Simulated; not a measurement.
A self-consistent single point of Ca4Sb2O (I4/mmm, 7 atoms in the cell) with the unnamed code.

Level of theory: PBEsol, PAW files made with PBE (plane waves; the unnamed code).

```yaml
crystal:
  lattice:
    - [-2.35003, 2.35003, 8.14988]
    - [2.35003, -2.35003, 8.14988]
    - [2.35003, 2.35003, -8.14988]
  atoms:
    - { symbol: Ca, position: [0.66494, 0.66494, 0.00000] }
    - { symbol: Ca, position: [0.33506, 0.33506, 0.00000] }
    - { symbol: Ca, position: [0.00000, 0.50000, 0.50000] }
    - { symbol: Ca, position: [0.50000, 0.00000, 0.50000] }
    - { symbol: Sb, position: [0.86101, 0.86101, 0.00000] }
    - { symbol: Sb, position: [0.13899, 0.13899, 0.00000] }
    - { symbol: O, position: [0.50000, 0.50000, 0.00000] }
```

Reference input (self-consistent single point, DFT, PBEsol, plane waves, PAW files made with PBE): kpoints.mp_grid.grid = 4 4 4; hamiltonian.xc = pbesol; hamiltonian.pseudopotentials = {kind: paw} (the program's default PAW files); scf.occupations.method = fixed. This run's input differs from it in these lines:

Unnamed-code input:
```diff
@@ -14,3 +14,3 @@
 kpoints:
-  mp_grid: { grid: [4, 4, 4] }
+  mp_grid: { grid: [7, 7, 7] }
 hamiltonian:
```

Log, with long lists cut:

```
SCF iter   1: F=—  HF=-20565.098836 eV  |F-HF|=—  |Δ(HF+E_count)|=         —  Δρ=9.99e-2  dr2=2.07e1  ethr=3.10e-3  ⟨swp⟩=6.0  Hψ=6829  notcnv=0  defer=212
all-band conjugate gradients solve this SCF's bands
   [... lines left out ...]
SCF iter   7: F=—  HF=-20561.296289 eV  |F-HF|=—  |Δ(HF+E_count)|=   1.05e-5  Δρ=8.90e-5  dr2=2.11e-5  ethr=2.66e-7  ⟨swp⟩=2.0  Hψ=3126  notcnv=0  defer=233
SCF iter   8: F=—  HF=-20561.296292 eV  |F-HF|=—  |Δ(HF+E_count)|=   3.01e-6  Δρ=2.80e-5  dr2=2.50e-6  ethr=2.78e-8  ⟨swp⟩=2.0  Hψ=3140  notcnv=0  defer=220
SCF iter   9: F=—  HF=-20561.296292 eV  |F-HF|=—  |Δ(HF+E_count)|=   2.19e-7  Δρ=9.52e-6  dr2=2.46e-7  ethr=3.29e-9  ⟨swp⟩=2.0  Hψ=2126  notcnv=0  defer=221
SCF iter  10: F=-20561.296292 eV  HF=-20561.296292 eV  |F-HF|=9.90e-10  |Δ(HF+E_count)|=   2.64e-8  Δρ=1.31e-6  dr2=3.65e-9  ethr=1.32e-10  ⟨swp⟩=17.8  Hψ=11984  notcnv=0
SCF 1 converged in 10 iterations: F = -20561.296292 eV  dr2 = 3.65e-9
Free energy (F): -20561.296292 eV
Internal energy: -20561.296292 eV  (E = F + TS)
E sigma→0 (E₀):  -20561.296292 eV
Fermi energy:    7.999632 eV
--- Forces (eV/Å), atoms counted from 1 ---
  atom   1  Ca     0.00000000     0.00000000    -0.02638098
  atom   2  Ca     0.00000000    -0.00000000     0.02638098
  atom   3  Ca     0.00000000    -0.00000000    -0.00000000
  atom   4  Ca     0.00000000     0.00000000     0.00000000
  atom   5  Sb    -0.00000000     0.00000000     0.01298887
  atom   6  Sb     0.00000000     0.00000000    -0.01298887
  atom   7  O      0.00000000     0.00000000     0.00000000
--- Stress (GPa, compression-positive) ---
       -1.945297       0.000000       0.000000
        0.000000      -1.945297      -0.000000
        0.000000      -0.000000      -1.630140
  P = ⅓ Tr σ = -1.8402 GPa (-18.402 kbar)
  The stress holds the Pulay correction. Without it, at fixed plane waves, as pw.x and ABINIT print it: P = -1.8843 GPa
```

The run converged in 10 iterations. Against the reference run the free energy goes down by 4.8 meV/atom, the pressure moves little (-1.81 to -1.84 GPa), the largest force hardly changes (0.022 to 0.026 eV/Å) and the gap on the mesh goes from 0.874 to 0.890 eV. That rise is a matter of sampling, not a better gap: the 7×7×7 mesh lacks the k-point at which the 4×4×4 mesh has its lowest conduction level.

The starting cell comes from a database of computed structures (which also holds hypothetical and non-ambient phases and stackings), without a prior relaxation at this level. Spin-orbit coupling is off. The unnamed code's pressure includes its estimate of the finite-basis (Pulay) stress.
